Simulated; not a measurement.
Surface: wurtzite AlN(10-10), 3x2 cell, 3 double layers, lowest double layer fixed; cell 9.3 x 10.0 Å; about 6 Å thick over the host's atoms, 24 atoms held. Level of theory: PBE-D3(BJ) (plane waves to 420 eV, PAW). k mesh 1 x 1 x 1. The slab states were run without spin polarisation. Results hold for this slab, coverage and mesh. Barriers come from a climbing-image nudged elastic band between relaxed ends, or a saddle search from its top (force threshold 0.05 eV/Å), without zero-point or thermal terms. The saddle order is not shown. The ends were relaxed from one prepared geometry each.

Step: C2H4 binds by two atoms to two surface sites (to an N site 1.8 Å from the first).

Start:

```
atom    x (Å)  y (Å)  z (Å)
------  -----  -----  -----
N(3)    1.576  4.341  6.379
Al(14)  1.559  7.411  6.435
N(27)   4.654  4.341  6.377
N(36)   3.114  6.857  7.192
Al(37)  3.116  5.065  7.133
Al(38)  4.670  7.411  6.434
C(a0)   3.120  3.817  9.472
C(a1)   3.150  5.162  9.595
H(a2)   4.025  3.214  9.397
H(a3)   2.184  3.256  9.442
H(a4)   4.089  5.718  9.657
H(a5)   2.242  5.760  9.693
```

End:

```csv
atom,x (Å),y (Å),z (Å)
N(3),1.570,4.348,6.353
Al(14),1.534,7.420,6.404
N(27),4.658,4.348,6.353
N(36),3.114,6.854,7.221
Al(37),3.114,4.902,7.283
Al(38),4.694,7.420,6.404
C(a0),3.112,5.387,9.200
C(a1),3.115,6.869,8.746
H(a2),3.993,5.123,9.798
H(a3),2.224,5.126,9.791
H(a4),4.009,7.399,9.113
H(a5),2.224,7.404,9.114
```

### Question
Give the geometry at the top of the path.

### Answer
| atom | x (Å) | y (Å) | z (Å) |
|---|---|---|---|
| N(3) | 1.57 | 4.35 | 6.36 |
| Al(14) | 1.55 | 7.41 | 6.43 |
| N(27) | 4.66 | 4.35 | 6.36 |
| N(36) | 3.11 | 6.83 | 7.19 |
| Al(37) | 3.11 | 5.00 | 7.18 |
| Al(38) | 4.68 | 7.41 | 6.43 |
| C(a0) | 3.12 | 4.69 | 9.30 |
| C(a1) | 3.12 | 6.08 | 9.33 |
| H(a2) | 4.04 | 4.13 | 9.47 |
| H(a3) | 2.19 | 4.13 | 9.47 |
| H(a4) | 4.05 | 6.64 | 9.47 |
| H(a5) | 2.20 | 6.64 | 9.47 |
It lies 0.16 eV over the start.
